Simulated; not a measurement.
Base system: HgS in the zinc blende structure (space group F-43m, No. 216; a = 5.9916 Å). Axes: x, y, z lie along the cube axes.

Method: plane-wave PAW DFT at the PBE level (unnamed code 420 eV), scalar-relativistic without spin-orbit coupling.

Before the change:

The shortest interatomic distance comes out as 2.594 Å.

Perturbation: tensile biaxial strain of 1.50 % in the plane normal to [001], as in epitaxy on a mismatched substrate; the out-of-plane cell vector and the atoms relax.

Task: How does this affect the energy relative to the base?

Result: The energy increases by 1.5 meV/atom.

Task: Predict the new shortest interatomic distance.

Result: The shortest interatomic distance increases by 0.0071 Å to 2.602 Å.

No phonon test of stability was made. All final runs are without spin polarisation.
